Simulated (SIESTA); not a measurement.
Checking a run of SIESTA on TiV4CoO12 (C2, 18 atoms in the cell). The aim is a self-consistent single point with DFT, LDA PW92+U, numerical atomic orbitals DZP, PseudoDojo LDA standard norm-conserving potentials (rewritten from UPF to PSML).

Cell that was meant: a = 6.8267 Å, b = 6.8267 Å, c = 5.7485 Å, α = 104.86°, β = 104.86°, γ = 84.40°.

Part of the input:

```

XC.functional                LDA
XC.authors                   PW92
PAO.BasisSize                SZ
PAO.EnergyShift              0.01 Ry
MeshCutoff                   350 Ry
%block kgrid.MonkhorstPack
```

Log, with long lists cut:

```
reinit: Reading from file input.fdf

reinit: System Name: TiV4CoO12
reinit: System Label: TiV4CoO12

NOTE on units for spin output:
   [... lines left out ...]
Initializing Density Matrix...

Attempting to read DM from file... Failed...
DM filled with atomic data (user-defined):

InitMesh: MESH = 80 x 80 x 64 = 409600
InitMesh: Mesh cutoff (required, used) =   350.000   389.246 Ry
hubbard_term: recalculating local occupations    1
hubbard_term: maximum change in local occup.    0.931058
hubbard_term: recalculating Hamiltonian

stepf: Fermi-Dirac step function
hubbard_term: recalculating local occupations    1
hubbard_term: maximum change in local occup.    0.362238
hubbard_term: recalculating Hamiltonian
        iscf     Eharris(eV)        E_KS(eV)     FreeEng(eV)     dDmax    Ef(eV) dHmax(eV)
   scf:    1   -18798.392619   -19044.990787   -19044.993740  0.954190 -1.970607 43.167048
     spin moment: {S} , |S| = {        0.0        0.0    8.99995 }     8.99995
   scf:    2   -18954.575062   -19063.828318   -19063.904611  0.953951 -3.039597 31.751125
     spin moment: {S} , |S| = {        0.0        0.0    1.86361 }     1.86361
   scf:    3   -19022.356037   -19102.337747   -19102.353799  0.944585 -3.186588 40.029194
   [... lines left out ...]
hubbard_term: recalculating local occupations   80
hubbard_term: maximum change in local occup.    0.000599
   scf:  136   -19154.379243   -19154.379247   -19154.386557  0.000012 -3.701352  0.000671
     spin moment: {S} , |S| = {        0.0        0.0    4.99999 }     4.99999
hubbard_term: recalculating local occupations   81
hubbard_term: maximum change in local occup.    0.000600
   scf:  137   -19154.379251   -19154.379254   -19154.386567  0.000008 -3.701351  0.000607
     spin moment: {S} , |S| = {        0.0        0.0    4.99999 }     4.99999
SCF Convergence by DM+H criterion
max |DM_out - DM_in|         :     0.0000079430
max |H_out - H_in|      (eV) :     0.0006067285
DFT+U population converged by dTol_pop criteria:
max |pop(DFT+U)_i - pop(DFT+U)_j|:     0.0006001054
SCF cycle converged after 137 iterations

Using DM_out to compute the final energy and forces
hubbard_term: recalculating local occupations   82
hubbard_term: maximum change in local occup.    0.000600
hubbard_term: recalculating Hamiltonian and forces

siesta: E_KS(eV) =           -19154.3791

siesta: E_KS - E_eggbox =    -19154.3791

siesta: Atomic forces (eV/Ang):
     1    0.000000    0.210192   -0.000000
     2    0.215099   -0.016130   -0.006015
     3   -0.215099   -0.016130    0.006015
   [... 15 lines left out ...]
   [... lines left out ...]
siesta: FreeEng =    -19154.386366
siesta: Cell volume =        250.130088 Ang**3
siesta:        -195.09162675       -157.93148273  kBar
   [... lines left out ...]
    12    -0.634618    6.634618   -0.041074  O
    13    -0.571027    6.571027   -0.042626  O
    14    -0.571027    6.571027   -0.042626  O
    15    -0.565148    6.565148   -0.051305  O
    16    -0.565148    6.565148   -0.051305  O
    17    -0.581468    6.581468   -0.046216  O
    18    -0.581468    6.581468   -0.046216  O
 Total    -0.000000                4.999988
```

Q: Is this run sound? If not, what is wrong?

A: The run is not sound. The fault is a minimal basis. One orbital a valence shell has little freedom to describe bonding. To fix it, use a double-zeta basis with polarisation or better. The run converged in 137 iterations without an error; against the sound input the pressure goes from -10.62 to -19.51 GPa, the largest force goes from 0.577 to 1.249 eV/Å, the gap on the mesh goes from 0.541 to 0.229 eV and the size of the net moment stays at 0.28 μB/atom.

The sound input it was made from differs as follows (other fixes are possible):
```diff
-PAO.BasisSize                SZ
+PAO.BasisSize                DZP
```

With that input, the run converged in 79 iterations: free energy E − TS -19179.8819 eV; top of the valence band (on the code's own zero) -5.93 eV; gap on the k-point mesh 0.54 eV; pressure -10.62 GPa; largest force (vector length) 0.577 eV/Å (DFT, LDA PW92+U, numerical atomic orbitals DZP, PseudoDojo LDA standard norm-conserving potentials (rewritten from UPF to PSML)).

On the sound input: the starting cell comes from a database of computed structures (which also holds hypothetical and non-ambient phases and stackings), without a prior relaxation at this level. The magnetic order is the one reached from the typed start; others were not searched systematically. With U or open f shells several self-consistent states can exist. Values carry the incompleteness of an atom-centred basis. With a pressure of about -11 GPa the cell is away from its equilibrium volume at this level. The shifted mesh does not hold Γ, so a gap read on it misses any band edge there.
